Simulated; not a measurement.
# PtS2: pressure 3 GPa

Base system: PtS$_{2}$ in the CdI2 type structure (space group P-3m1, No. 164; a = 3.560 Å, c = 4.384 Å; layered).

Perturbation: a hydrostatic pressure of 3 GPa.

The values are results of PBEsol-D3(BJ), spin-orbit coupling left out, not measurements. k-mesh 15×15×11 (Γ-centred); smearing 0.05 eV (Fermi–Dirac).

* **Volume per atom**: 15.51 Å³ (base 16.04 Å³)
* **Density**: 9.25 g/cm³ (base 8.95 g/cm³)
* **c/a ratio**: 1.207 (base 1.232)
* **Shortest interatomic distance**: 2.365 Å (base 2.374 Å)
* **Enthalpy H = E + PV relative to the base's energy**: +0.30 eV/atom
* **Band gap**: zero (base zero)

Final structure:

```
PtS2
1.0
    3.54379     0.00000     0.00000
   -1.77189     3.06901     0.00000
    0.00000     0.00000     4.27798
Pt S
1 2
Direct
  0.00000   0.00000   0.00000
  0.33333   0.66667   0.27726
  0.66667   0.33333   0.72274
```

Cost of the whole job for the changed cell (relaxation, final SCF and bands): around 60 core-seconds (rough).

Load acts through the strain it causes; cell and atoms are relaxed under it. No phonon test of stability was made. All final runs are without spin polarisation. This level binds the layers of PtS2 far too tightly: the base's c is well below the real crystal's, about 5.04 Å. The response to pressure is that of this too dense structure, and the zero gap is no property of the real material, a semiconductor at ambient pressure.
